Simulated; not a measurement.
Phonon-limited resistivity of TiAl3 (Pm-3m) against temperature in μΩ·cm, the program with PBEsol, DFPT electron-phonon coupling, linearised Boltzmann equation, harmonic crystal at a fixed cell.

```json
[
 {"T": "50 K", "ρ": "0.156"},
 {"T": "77 K", "ρ": "[?]"},
 {"T": "100 K", "ρ": "1.62"},
 {"T": "150 K", "ρ": "4.0"},
 {"T": "200 K", "ρ": "6.5"},
 {"T": "250 K", "ρ": "9.0"},
 {"T": "273 K", "ρ": "[?]"},
 {"T": "300 K", "ρ": "11.4"},
 {"T": "350 K", "ρ": "13.7"},
 {"T": "400 K", "ρ": "[?]"},
 {"T": "500 K", "ρ": "21"},
 {"T": "600 K", "ρ": "25"}
]
```

Problem. What belongs in the gaps?

Solution. 
- 77 K, ρ: 0.76
- 273 K, ρ: 10.1
- 400 K, ρ: 16.0

A metal at this level (no band gap). Only scattering by harmonic phonons is included (no impurities, grain boundaries, electron-electron scattering or thermal expansion). Spin-orbit coupling is left out. Halving the electron mesh (20x20x20) moves the resistivity by up to 9 %. Smearing 0.20 eV; phonons on a 4x4x4 q mesh, which this run doesn't test and which matters most at low temperature.

Computed structure, not matched to a measured one here, so possibly hypothetical: TiAl3 (Pm-3m).
